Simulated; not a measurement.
```yaml
crystal:
  lattice:
    - [4.07765, 0.00000, 0.00000]
    - [0.00000, 5.75065, 0.00000]
    - [0.00000, 0.00000, 28.37090]
  atoms:
    - { symbol: Ge, position: [0.00000, 0.98373, 0.00489] }
    - { symbol: Ge, position: [0.50000, 0.23005, 0.99740] }
    - { symbol: Ge, position: [0.50000, 0.44942, 0.07269] }
    - { symbol: Ge, position: [0.00000, 0.69961, 0.07224] }
    - { symbol: Ge, position: [0.00000, 0.95511, 0.14401] }
    - { symbol: Ge, position: [0.50000, 0.20479, 0.14471] }
    - { symbol: Ge, position: [0.50000, 0.45424, 0.21620] }
    - { symbol: Ge, position: [0.00000, 0.70407, 0.21620] }
    - { symbol: Ge, position: [0.00000, 0.95511, 0.28839] }
    - { symbol: Ge, position: [0.50000, 0.20479, 0.28769] }
    - { symbol: Ge, position: [0.50000, 0.44942, 0.35971] }
    - { symbol: Ge, position: [0.00000, 0.69961, 0.36016] }
    - { symbol: Ge, position: [0.00000, 0.98373, 0.42751] }
    - { symbol: Ge, position: [0.50000, 0.23005, 0.43500] }
    - { symbol: Mg, position: [0.50000, 0.53069, 0.50513] }
    - { symbol: S, position: [0.00000, 0.78154, 0.50360] }
    - { symbol: Mg, position: [0.00000, 0.04525, 0.57439] }
    - { symbol: S, position: [0.50000, 0.28807, 0.57695] }
    - { symbol: Mg, position: [0.50000, 0.54488, 0.64636] }
    - { symbol: S, position: [0.00000, 0.79103, 0.64519] }
    - { symbol: Mg, position: [0.00000, 0.04356, 0.71620] }
    - { symbol: S, position: [0.50000, 0.28975, 0.71620] }
    - { symbol: Mg, position: [0.50000, 0.54488, 0.78604] }
    - { symbol: S, position: [0.00000, 0.79103, 0.78721] }
    - { symbol: Mg, position: [0.00000, 0.04525, 0.85801] }
    - { symbol: S, position: [0.50000, 0.28807, 0.85545] }
    - { symbol: Mg, position: [0.50000, 0.53069, 0.92727] }
    - { symbol: S, position: [0.00000, 0.78154, 0.92880] }
```

Computed with PBE (plane waves to 420 eV, PAW). No spin–orbit coupling; PBE gaps are too small against experiment. Its k-point mesh 8×6×1, Fermi–Dirac width 0.01 eV.

**Question.** This cell holds two materials in layers. Name them, and give its gap.

**Answer.** A (110) superlattice of 7 layers of Ge and 7 of MgS (Ge in the diamond type, MgS in the zinc blende type), in-plane lattice that of Ge; the cell holds Ge14Mg7S7 (MgS held in the zinc blende type, which need not be its stable form); the substrate's cell, relaxed on its own mesh, departs from cubic by 0.3 %.
```
Item                                                                                             Result
----------------------------------------------------------------------  -------------------------------
strain of bulk MgS held on this lattice, in plane and along the normal  +1.20 and +0.92 %, then -0.86 %
PBE gap of the superlattice over the mesh and listed points off it                              0.18 eV
```
